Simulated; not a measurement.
AlAs (zinc blende type) under epitaxial strain on (001)

In-plane vectors held, the normal and the atoms relaxed at PBE; strains carry about 0.1 % of mesh error. Materials are held in the type named, stable or not.

Levels used, each named beside its values: PBE (plane waves to 420 eV, PAW); PBE with spin-orbit coupling (plane waves to 420 eV, PAW); HSE06 (plane waves to 420 eV, PAW); HSE06 with spin-orbit coupling (plane waves to 420 eV, PAW). Geometries and values that name no level are of the first. Values not marked SOC have no spin–orbit coupling; PBE gaps are too small against experiment. HSE06 ran on meshes of its own (5×5×4, 4×4×3); its edges and gaps are taken over the mesh and over extra points off it, mostly where PBE has its edges. These meshes are coarse, so small differences between the two HSE06 columns aren't pure spin–orbit shifts; the wider gaps with SOC on InAs and InAs +1 % shouldn't be read as an effect of the coupling.

```csv
in-plane lattice of,strain a1 (%),strain a2 (%),strain along the normal (%),PBE gap (eV),HSE06 gap (eV),HSE06+SOC gap (eV)
Si,-4.49,-4.49,+4.05,1.12,1.74,–
GaP,-3.87,-3.87,+3.51,1.18,1.80,–
AlP,-3.84,-3.84,+3.46,1.18,1.80,–
AlAs -3 %,-2.99,-2.99,[?],[?],1.88,1.78
Ge -2 %,-1.35,-1.35,+1.23,1.40,2.03,1.93
AlAs -1 %,-0.99,-0.99,+0.90,1.43,2.06,1.96
GaAs,+0.33,+0.33,-0.33,1.47,2.10,–
Ge,+0.66,+0.66,[?],1.43,2.06,1.98
AlAs +1 %,+1.01,+1.01,-0.97,1.40,2.02,1.95
AlAs +3 %,+3.01,+3.01,-2.94,1.21,1.82,1.77
InP,+4.05,+4.05,-4.01,1.12,1.72,1.68
InAs -1 %,+6.99,+6.99,-7.16,[?],1.49,1.46
InAs,+8.07,+8.07,-8.38,0.68,1.36,1.39
InAs +1 %,+9.15,+9.15,-9.63,0.54,1.19,1.25
```

### Question
Some entries are withheld; supply them.

### Answer

- AlAs -3 %, strain along the normal (%): +2.71
- AlAs -3 %, PBE gap (eV): 1.26
- InAs -1 %, PBE gap (eV): 0.82
- Ge, strain along the normal (%): -0.64
